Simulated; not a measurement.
**HgS, pressure series**

Base system: HgS (space group P3_221, No. 154; made of chains).

```
CELL_PARAMETERS angstrom
      4.13867     0.00000     0.00000
     -2.06933     3.58419     0.00000
      0.00000     0.00000     9.40786
ATOMIC_POSITIONS crystal
  Hg 0.71009 0.00000 0.66667
  Hg 0.00000 0.71009 0.33333
  Hg 0.28991 0.28991 0.00000
  S  0.49985 0.00000 0.16667
  S  0.00000 0.49985 0.83333
  S  0.50015 0.50015 0.50000
```

Cell and atoms are relaxed at each pressure.

Method: PBEsol/PAW, without spin-orbit coupling.

Computed cases, in order: pressure −1 GPa; 0 GPa (base); pressure 3 GPa; pressure 15 GPa; pressure 30 GPa; pressure 50 GPa; pressure 75 GPa; pressure 100 GPa.

### Question
Between which two neighbouring cases does the band gap open or close?

### Answer
Between pressure 3 GPa (0.90 eV) and pressure 15 GPa (zero). The whole series: pressure −1 GPa: 1.51 eV; 0 GPa (base): 1.23 eV; pressure 3 GPa: 0.90 eV; pressure 15 GPa: zero; pressure 30 GPa: zero; pressure 50 GPa: zero; pressure 75 GPa: zero; pressure 100 GPa: zero.

A case with no gap was solved on a k-mesh chosen for an insulator, which is coarse for it. From pressure 100 GPa on, the axis ratios lie over 15 % from the base's, so the cell there is far from its starting form. Spin-orbit coupling, missing from the scalar runs, can matter with Hg. Load acts through the strain it causes; cell and atoms are relaxed under it. No phonon test of stability was made. Only phases that the relaxation reached by itself were computed, so the transition pressures are not equilibrium ones. All final runs are without spin polarisation. Along this pressure series the structure changes between pressure 3 GPa and pressure 15 GPa; from 15 to 75 GPa the cell is rock salt (Fm-3m), and at 100 GPa it is rhombohedral (R-3m). The zero gaps thus belong to these phases, not to compressed cinnabar. No dispersion term is included in the PBEsol runs.
